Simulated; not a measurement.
A set of cells, compared by their band gap.

Cell A: In2Se3 (P3m1), 10 atoms in the cell; this is a structure built by hand that this text hasn't matched to a measured one, k-point mesh 12×12×2 on the run's own vectors.
```
CELL_PARAMETERS angstrom
      4.05386     0.00000     0.00000
     -2.02693     3.51075     0.00000
      0.00000     0.00000    19.17485
ATOMIC_POSITIONS crystal
  Se 0.66667 0.33333 0.99646
  In 0.00000 0.00000 0.06730
  Se 0.33333 0.66667 0.15199
  In 0.33333 0.66667 0.28506
  Se 0.66667 0.33333 0.34889
  Se 0.00000 0.00000 0.49284
  In 0.33333 0.66667 0.56362
  Se 0.66667 0.33333 0.64832
  In 0.66667 0.33333 0.78140
  Se 0.00000 0.00000 0.84504
```

Cell B: In2Se3 (P3m1), 10 atoms in the cell; this is a structure built by hand that this text hasn't matched to a measured one, k-point mesh 12×12×2 on the run's own vectors.
```
CELL_PARAMETERS angstrom
      4.05245     0.00000     0.00000
     -2.02623     3.50953     0.00000
      0.00000     0.00000    19.35523
ATOMIC_POSITIONS crystal
  Se 0.66667 0.33333 0.99580
  In 0.00000 0.00000 0.06453
  Se 0.33333 0.66667 0.15053
  In 0.33333 0.66667 0.28116
  Se 0.66667 0.33333 0.34580
  Se 0.00000 0.00000 0.84876
  In 0.33333 0.66667 0.78024
  Se 0.66667 0.33333 0.69406
  In 0.66667 0.33333 0.56352
  Se 0.00000 0.00000 0.49874
```

Computed with an electronic-structure code (plane waves, PAW), the program's default PAW set, cutoff 500 eV. The structures are at rest with PBE+D3(BJ); other levels are single points on them. Neutral cells; Fermi-Dirac smearing of at most 0.05 eV in the solids, energies taken to zero width. The lattices are those relaxed with PBE+D3(BJ), so at other levels the solids can be strained. Cells are local rest points, mostly with their start's symmetry. Spin-orbit coupling is left out. A dispersion term ran beside these levels; it doesn't touch the electrons. Gaps are highest filled to lowest empty Kohn-Sham level on the run's k-point mesh, states of defects and surfaces included; edges off the mesh make the true gap smaller, and under 0.08 eV counts as none; a gap is called direct where the least direct separation is within 0.02 eV of it.

Question: What does r2SCAN give for the band gap of each cell (eV)?

Answer: 
| cell | r2SCAN |
|---|---|
| A | 0.93 (indirect) |
| B | 0.59 (indirect) |

With r2SCAN the value of A exceeds that of B by 0.34 eV.

The program is an electronic-structure code.
